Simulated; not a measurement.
System: rock-salt LaN. Method: r²SCAN+rVV10 (plane waves, PAW).

Settings: plane-wave cutoff 560 eV, 18×18×18 k mesh, Fermi–Dirac smearing 0.05 eV, scalar-relativistic PAW data made under PBE.

Cell (relaxed at this level):

Space group Fm-3m (No. 225); a = b = c = 5.2890 Å, α = β = γ = 90.00°

```json
[
 {"atom": "La", "site": "4a", "symmetry": "m-3m", "x": "0.0000", "y": "0.0000", "z": "0.0000"},
 {"atom": "N", "site": "4b", "symmetry": "m-3m", "x": "0.5000", "y": "0.5000", "z": "0.5000"}
]
```
(The calculation used a cell of 2 atoms; values per cell refer to that cell.)

Estimate the band gap and direct gap at Γ that the calculation returns.


- band gap = 0.12 eV (under three smearing widths, so not firm)
- direct gap at Γ = 3.54 eV

Spin–orbit coupling is not included; it can close the smallest gap of 0.12 eV.

Static lattice: no zero-point or thermal effects.
